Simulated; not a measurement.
**ZrIr2, response to strain**

Start from ZrIr$_{2}$ in the cubic Laves (MgCu2 type) structure (space group Fd-3m, No. 227; a = 7.3465 Å). Axes: x, y, z lie along the cube axes.

Strains are applied to the cell and any free atomic positions relax; under biaxial strain the out-of-plane vector relaxes too.

Level of theory: PBEsol, without spin-orbit coupling.

Notes on the quantities. energy relative to the base: free energy F; pressure: mean of the normal stresses, compression positive.

```tsv
variant	energy relative to the base	pressure	volume per atom
base	0 meV/atom	0.0 GPa	16.52 Å³
biaxial strain −1.66 %, plane normal [001], relaxed out of plane	+13 meV/atom	5.0 GPa	16.24 Å³
biaxial strain −1.58 %, plane normal [110], relaxed out of plane	+14 meV/atom	5.9 GPa	16.19 Å³
isotropic strain +0.98 %	…	…	17.01 Å³
isotropic strain +1.22 %	+18 meV/atom	-9.0 GPa	17.13 Å³
```

Task: Complete the table.

Result: 
- isotropic strain +0.98 %, energy relative to the base: +12 meV/atom
- isotropic strain +0.98 %, pressure: -7.4 GPa

Without a gap, meshes like the base's 11×11×11 leave anisotropic stresses uncertain by several tenths of a GPa, and small strain energies with them. Whether these cells are dynamically stable was not tested. All final runs are without spin polarisation.
